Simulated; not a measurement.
Consider SiC in the wurtzite structure (space group P6_3mc, No. 186; a = 3.092 Å, c = 5.074 Å). Axes: x lies along a and z along c of the hexagonal cell.

Calculations: PBE/PAW, no spin-orbit coupling.

Base values:

```
Quantity                                      Value
-----------------------------  --------------------
Band gap                                    2.31 eV
Valence-band top at Γ          0.00, 0.00, -0.11 eV
Shortest interatomic distance               1.893 Å
```

Perturbation: tensor shear ε_xz = +1.67 % (engineering shear γ = 0.0334); the atoms relax in the strained cell.

**Question.** What happens to the band gap?

**Answer.** The band gap drops by 0.08 eV to 2.23 eV.

**Question.** What happens to the valence-band top at Γ?

**Answer.** The valence-band top at Γ (three highest levels, from the VBM) goes from 0.00, 0.00, -0.11 eV to 0.00, -0.09, -0.28 eV.

**Question.** Estimate the effect on the shortest interatomic distance.

**Answer.** The shortest interatomic distance decreases by 0.009 Å to 1.884 Å.

**Question.** Estimate the effect on the stress.

**Answer.** The stress (xx, yy, zz, yz, xz, xy; compression positive) amounts to (-0.12, 0.09, 0.12, 0.00, -5.03, 0.00) GPa.

No phonon test of stability was made.
